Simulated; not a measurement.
Surface energy of the (30-31) surface of hcp Ti in its 1x1 cell, outermost plane spacing 0.42 Å in the ideal cut, worked from total energies, which count from the potentials' own zero.

Method: PBE (plane waves to 420 eV, PAW).

Slab: 26 atoms, 10.4 Å thick at the start (thin: gaps and levels are the slab's own); k 13x3x1, smearing 0.1 eV, dipole-corrected; all atoms relaxed; held to the part of the start's symmetry that mesh and held atoms allow; no spin, no spin-orbit, no U.

```json
[
 {"quantity": "slab, Ti26", "value": "-64980.7656 eV"},
 {"quantity": "bulk cell, Ti2, on the slab's in-plane mesh", "value": "-4999.3312 eV"},
 {"quantity": "area of one face", "value": "41.684 Å²"}
]
```

### Question
What surface energy follows, as the mean over the slab's two faces?

### Answer
the slab holds N = 13 bulk cells, so E(slab) − N·E(bulk) = 10.540 eV. Divided by 2A = 83.37 Å² this is 126.4 meV/Å², and with 1 eV/Å² = 16.02 J/m², γ = 2.03 J/m².
